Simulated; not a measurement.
H interstitial started on O (an ordered model of crystalline InGaZnO4 (ordered Ga and Zn layers) host)

These are PBE, PAW (plane waves to 420 eV) values and carry that method's errors. A supercell of 189 sites (3×3×1 repeats of a cell of 21 atoms) was used; the energies come from a 2×2×1 Γ-centred sampling of its zone. Site at the start: bound to O(1), open side. Finite-size correction: monopole term and site-potential alignment. Dielectric constants: PBE linear response of the host. Host gap at this level: 1.11 eV. A cell of this size leaves errors of a few tenths of an eV. The semilocal functional narrows the gap, so deep levels can fall outside it. Spin–orbit coupling is left out; it matters little here, where the band edges are O 2p and metal s states. Each state is the lowest found from its start.

The name describes the start; the neighbours show where the atoms ended.

Charges with a result: +1, 0, −1. Others weren't obtained, and one of them could lie lower, also by skipping a charge.

```
charge         moment (μB)  point group  largest move off a lattice site (Å)  neighbours of the last H atom of the defect at the end (Å)  image correction with alignment (eV)
------  ------------------  -----------  -----------------------------------  ----------------------------------------------------------  ------------------------------------
+1      not spin-polarised          C3v                                 0.28                              O 0.98, O 2.08, O 2.08, O 2.08                                  0.10
0*                quenched          C3v                                 0.28                              O 0.98, O 2.08, O 2.08, O 2.08                                     –
−1*     not spin-polarised            –                                 0.28                              O 0.98, O 2.08, O 2.08, O 2.09                                     –
```

* At this level the carrier isn't localised at the defect: at charge 0 electrons occupy the conduction band; at charge −1 electrons occupy the conduction band. Such a state is shallow or no state of the defect, and this cell gives it no level.

Point groups are those of the whole cell at tolerances of 0.03 and 0.1 Å ("near" where only the looser one holds); none is given for unsettled states.

Starting moments that weren't kept: charge 0 began with 1 μB and ended with 0.0.

Not the lowest form: the same atoms on another site or from another start ended lower, by 0.18 eV at charge +1.

Flagged in the runs: a doubtful potential alignment, a host whose relaxation on this sampling wasn't shown to rest.
